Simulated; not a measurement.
WTe₂ (P6₃/mmc, No. 194; start mp-1019322; another space group than a measured phase of this formula): properties by level of theory

```
level (code)         lattice constant a (Å)  c axis length (Å)
-------------------  ----------------------  -----------------
LDA                          3.476             13.826
PBE                          3.559             15.387
PBEsol                       3.497                ___
PBE-D3(BJ)                   3.500             13.736
PBE-D4                       3.500                ___
```

Some entries are withheld; supply them.


- PBEsol, c axis length (Å): 14.067
- PBE-D4, c axis length (Å): 13.757

Caveats: the relaxation could not lower the start's symmetry, so the cell can be a saddle point above a distorted one (LDA, PBE, PBEsol, PBE-D3(BJ), PBE-D4). The program's density-functional and Hartree–Fock values are scalar-relativistic unless marked +SOC, with PAW data made under PBE.

Among the dispersion-corrected runs (PBE-D3(BJ), PBE-D4) there was a warning that a distance lies near a switch of the dispersion term, which can move the cell.

Static lattice: no zero-point or thermal effects.

A start named mp-… is a Materials Project structure, which can be a computed phase never made.
